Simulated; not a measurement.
Consider this model of liquid or glassy (it is in mid-quench) silicon oxynitride (Si30N38O3). The frame is taken from the quench, at a set temperature of 2392 K (mean kinetic temperature of the ramp that ends there 2569 K), run with the CHGNet potential and a short-range wall. O and N atoms were pushed apart under 1.9 Å during the dynamics, to hinder bonds among them. The volume is set by the preparation, not predicted. It is a model cell: composition and starting density were chosen by hand, and all elements were melted together. Levels lie close to the Fermi energy in this frame, and no moments were tried. The stretch lasted under a few ps.

```
N38O3Si30
1.0
    9.30772     0.00000     0.00000
    0.00000     9.30772     0.00000
    0.00000     0.00000     9.30772
Si N O
30 38 3
Cartesian
  4.02965   3.85634   3.33192
  2.58422   2.45443   0.23779
  6.96832   4.49713   1.35437
  5.08843   0.47959   6.16200
  2.31887   7.35030   2.85996
  4.02173   0.26608   2.61228
  8.91888   5.80316   3.50837
  1.98773   4.55040   1.66241
  5.40683   7.41161   6.36303
  0.67789   1.55870   7.38211
  4.84335   5.18478   8.91108
  0.23434   8.58038   7.81655
  0.22559   0.79601   5.13964
  8.81890   8.63865   2.22487
  1.61640   7.13685   0.30809
  0.36585   2.57750   2.76551
  7.10043   4.82484   6.93218
  7.88902   7.76471   5.67418
  2.85149   1.16911   4.44070
  2.99099   5.64425   5.29879
  0.18399   5.99192   6.48208
  6.25774   6.80186   2.08792
  6.98772   3.48886   3.73073
  3.07037   8.44493   7.10638
  4.57623   0.22754   0.14702
  1.24883   4.40657   8.07669
  7.83857   1.64579   0.46545
  5.74005   2.75449   8.66152
  7.54007   2.24757   5.89539
  6.62659   0.02477   3.73782
  5.71062   4.24759   2.94577
  3.83093   6.74831   6.56651
  7.62803   3.24719   0.54562
  9.10268   6.58996   5.01589
  1.66225   5.23236   6.31230
  4.54265   8.14036   1.23192
  1.89880   8.04904   8.06718
  5.95131   8.55794   5.27837
  8.58668   4.03785   3.15302
  1.93830   2.61625   7.93917
  8.74637   4.68025   7.64633
  9.06092   0.62819   8.63470
  8.69036   8.97264   4.35067
  5.81432   4.33085   7.83906
  6.95169   8.42653   2.36373
  1.39947   5.87849   2.82976
  3.45674   7.17574   1.40929
  8.84131   1.20645   2.00308
  1.49849   2.96248   1.42948
  1.27304   0.03155   6.34271
  7.25490   3.88266   5.51560
  4.14635   3.42183   9.17240
  9.01582   1.94811   6.19690
  1.07836   7.91973   1.59606
  8.00247   6.06643   2.09348
  3.30891   1.00253   0.94191
  2.46199   9.02167   3.64741
  4.47995   8.90476   7.93998
  6.80865   6.33033   6.37613
  8.65361   7.56252   7.04414
  6.24062   1.72106   7.03372
  5.86805   5.84734   0.70967
  6.76761   1.60723   4.30687
  3.52112   0.50766   6.03642
  1.17771   5.39472   0.01214
  5.96664   1.18671   0.42459
  0.99084   1.73194   4.05700
  3.97802   1.96030   3.36067
  3.27488   3.92175   4.79731
  3.62690   6.83356   3.97047
  3.45203   4.82286   2.28732
```

Method: PBE, scalar-relativistic without spin-orbit coupling (plane waves to 420 eV, PAW). Sampling: the zone centre alone; Fermi-Dirac width 0.1 eV; no spin polarisation. One k-point is coarse where levels lie close to the Fermi energy, as here: forces can move by some tenths of an eV/Å on a denser mesh.

Task: What static pressure (without the ions' kinetic part) does the frame have on this sampling and cutoff?

Result: 4.05 GPa

Task: Predict the force on each atom.

Result: 
```csv
atom,Fx,Fy,Fz
Si1,3.49,-5.43,1.68
Si2,4.40,-2.36,0.53
Si3,0.35,3.39,2.22
Si4,5.75,5.25,5.06
Si5,2.62,0.88,0.74
Si6,-1.11,1.35,-1.52
Si7,3.87,-2.27,-2.18
Si8,-2.77,5.45,0.36
Si9,0.17,-5.93,1.94
Si10,3.25,-1.98,3.34
Si11,-2.97,-1.77,-0.73
Si12,4.60,2.61,-0.63
Si13,3.30,-1.78,-0.44
Si14,0.92,2.74,0.92
Si15,4.86,-1.48,-2.52
Si16,-1.22,-1.44,-1.09
Si17,2.36,-2.02,-0.61
Si18,-0.76,-1.90,-4.74
Si19,-2.27,0.13,0.49
Si20,1.63,1.05,-0.49
Si21,-1.13,-1.52,2.10
Si22,1.48,2.29,-1.21
Si23,0.73,-1.52,4.70
Si24,1.26,0.55,-4.19
Si25,1.51,-0.28,0.85
Si26,-1.99,-2.41,-6.30
Si27,0.37,-5.36,2.27
Si28,-0.73,-2.02,-1.42
Si29,-9.84,1.41,-0.79
Si30,-0.27,1.35,0.39
N31,2.02,-0.64,-0.57
N32,0.03,0.58,-0.65
N33,-1.22,1.31,-1.79
N34,-2.16,-0.93,-4.35
N35,-0.05,-0.39,2.17
N36,-1.10,-2.28,3.64
N37,-5.68,-3.96,7.84
N38,2.16,0.73,-0.83
N39,0.36,-3.50,0.09
N40,-2.31,2.01,0.63
N41,1.36,1.82,-1.93
N42,-1.08,2.98,0.42
N43,-4.90,-3.12,-1.25
N44,0.99,-0.50,-0.01
N45,1.73,-0.98,-0.97
N46,-2.71,-3.28,1.55
N47,-1.80,1.52,-2.36
N48,-2.33,-0.99,-1.81
N49,-0.86,1.62,1.88
N50,-2.57,2.50,1.25
N51,-0.65,-0.75,-2.02
N52,-1.34,0.49,1.39
N53,0.89,1.42,0.41
N54,-4.64,3.56,2.17
N55,-4.63,1.11,-0.74
N56,-0.74,0.25,-1.17
N57,2.63,-1.54,-3.21
N58,2.40,-1.45,-3.04
N59,-4.21,5.57,-2.05
N60,1.24,-2.17,4.43
N61,-0.71,-0.75,-0.82
N62,1.99,-0.76,1.21
N63,1.26,3.43,0.34
N64,-3.35,2.32,-3.85
N65,3.41,2.43,5.46
N66,2.75,2.00,-0.70
N67,4.65,2.01,-0.15
N68,-1.09,0.67,1.08
O69,0.98,3.60,0.39
O70,-1.80,-2.78,2.34
O71,-0.73,-0.11,-3.13
```
(forces in eV/Å)
